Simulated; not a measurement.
BAs (I-4m2), PBE with spin-orbit coupling, rigid bands: Condition of this run: biaxial stress in (001) of 9.6 GPa (compression positive) (the target of the relaxation). band gap 0.75 eV, N_c = 2.34e19 cm⁻³ and N_v = 4.36e18 cm⁻³ at 300 K, conductivity masses along y (a = (0.00, 2.32, 2.42) Å; b = (2.32, 0.00, 2.42) Å; c = (2.32, 2.32, 0.00) Å) of 0.367 mₑ (electrons) and 0.330 mₑ (holes). Take k_BT = 0.02585 eV.

Question: What built-in voltage has an abrupt junction with N_A = 1e16 and N_D = 1e17 cm⁻³, all dopants ionised?

Answer: V_bi = E_g/e − (k_BT/e) ln(N_c N_v/(N_A N_D)) = 0.75 − 0.02585 × 11.53 = 0.45 V. It follows the computed gap one for one.

Question: A film of it is 8 nm thick, with its normal along the direction named. Estimate the confinement energies in an infinite well.

Answer: ħ²π²/(2m t²) = 0.376 eV·nm²/(m/mₑ × t²) gives 16.0 meV for electrons and 17.8 meV for holes, so the gap would widen to about 0.78 eV. Finite barriers and nonparabolic bands lower this, and with several valleys or bands the heaviest mass along the normal sets the lowest level, not this average.

Question: What thermal injection velocity √(2k_BT/πm) limits a ballistic channel along the direction named?

Answer: 8.88e6 cm/s for electrons and 9.37e6 cm/s for holes, a ratio of √(m_h/m_e) = 0.948, for dilute carriers.

Rigid, parabolic bands with the computed gap; masses take one relaxation time for all states. Geometry: cell and atoms relaxed with PBEsol.
